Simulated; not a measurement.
The starting structures come from a database of crystals and need not be the phases stable at ambient conditions.

Evanescent states of ammonium hexafluorostannate, (NH₄)₂SnF₆ (P-3m1, 17 atoms a cell, 9.1 Å³ an atom, -3 GPa at this level) along the normal of (110)

Calculation: r2SCAN (plane waves, PAW).

The gap is the functional's own. No spin-orbit coupling. Mid-gap values are those at the computed energy nearest the middle.

Energies count from the valence-band top; κ is the least over a 6×4 mesh across the current.

```json
[
 {"E (eV)": "0.14", "κ (1/Å)": "0.302", "where": "off Γ"},
 {"E (eV)": "0.42", "κ (1/Å)": "0.404", "where": "off Γ"},
 {"E (eV)": "0.70", "κ (1/Å)": "0.445", "where": "Γ"},
 {"E (eV)": "0.98", "κ (1/Å)": "0.471", "where": "Γ"},
 {"E (eV)": "1.26", "κ (1/Å)": "0.490", "where": "Γ"},
 {"E (eV)": "1.54", "κ (1/Å)": "0.504", "where": "Γ"},
 {"E (eV)": "1.82", "κ (1/Å)": "0.513", "where": "Γ"},
 {"E (eV)": "2.10", "κ (1/Å)": "0.518", "where": "Γ"},
 {"E (eV)": "2.38", "κ (1/Å)": "0.519", "where": "Γ"},
 {"E (eV)": "2.66", "κ (1/Å)": "0.518", "where": "Γ"},
 {"E (eV)": "2.94", "κ (1/Å)": "0.513", "where": "Γ"},
 {"E (eV)": "3.22", "κ (1/Å)": "0.506", "where": "Γ"},
 {"E (eV)": "3.50", "κ (1/Å)": "0.495", "where": "Γ"},
 {"E (eV)": "3.78", "κ (1/Å)": "0.481", "where": "Γ"},
 {"E (eV)": "4.06", "κ (1/Å)": "0.463", "where": "Γ"},
 {"E (eV)": "4.34", "κ (1/Å)": "0.441", "where": "Γ"},
 {"E (eV)": "4.62", "κ (1/Å)": "0.414", "where": "Γ"},
 {"E (eV)": "4.90", "κ (1/Å)": "0.380", "where": "Γ"},
 {"E (eV)": "5.18", "κ (1/Å)": "0.338", "where": "Γ"},
 {"E (eV)": "5.46", "κ (1/Å)": "0.283", "where": "Γ"},
 {"E (eV)": "5.74", "κ (1/Å)": "0.203", "where": "Γ"}
]
```

Problem. How thick must the barrier be to attenuate the transmission by 10^4 when the electrodes' Fermi level lies at 3.50 eV, and what attenuation does that film give at 2.10 eV?

Solution. d = 4 ln 10 / (2 × 0.495) = 9.3 Å. At 2.10 eV it gives 4 × 0.518/0.495 = 4.2 decades.
